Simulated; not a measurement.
**Effect of 4 layers on PbTe**

The reference is PbTe in the rock salt structure (space group Fm-3m, No. 225; a = 6.4429 Å). Axes: x, y, z lie along the cube axes.

One thing is altered: a free-standing slab of 4 layers (8 atoms, 2 a layer) is cut normal to the z axis, with 15 Å of vacuum and the in-plane cell held at bulk.

Level of theory: PBEsol (plane waves to 420 eV, PAW, without spin-orbit coupling). Settings: 7×7×1 k-points, 0.05 eV Fermi–Dirac smearing, for the changed cell.

- Layer's space group (with vacuum): P4/nmm (No. 129)
- Band gap: 1.05 eV (base 0.65 eV)
- Gap character: direct at k = (0, 0.429, 0) in the run's primitive reciprocal basis
- Excess energy per area of both faces (slab less bulk energy over the cell's area: twice a surface energy): 0.44 J/m²
- Thickness between the outermost nuclei: 9.75 Å
- Change of the spacing d12 from its bulk value of 3.221 Å: -5.2 %
- Change of the spacing d23 from its bulk value of 3.221 Å: +5.2 %

Final structure:

```xyz
8
Lattice="4.5558 0.0000 0.0000 0.0000 4.5558 0.0000 0.0000 0.0000 24.6643" Properties=species:S:1:pos:R:3 pbc="T T T"
Te     1.1389    -1.1389     7.4548
Pb     3.4168     1.1389     7.7159
Te     3.4168    -3.4168    10.7513
Pb     5.6947    -1.1389    10.5246
Te     5.6947    -5.6947    13.9130
Pb     7.9726    -3.4168    14.1397
Te     7.9726    -7.9726    17.2095
Pb    10.2505    -5.6947    16.9484
```

The excess energy carries the mismatch between the slab's and the bulk's meshes. With Pb and Te present, leaving out spin-orbit coupling can change the band edges. No phonon test of stability was made. Labels are those of the standard path for the cell's own space group.

The program is a quantum-chemistry and plane-wave code.
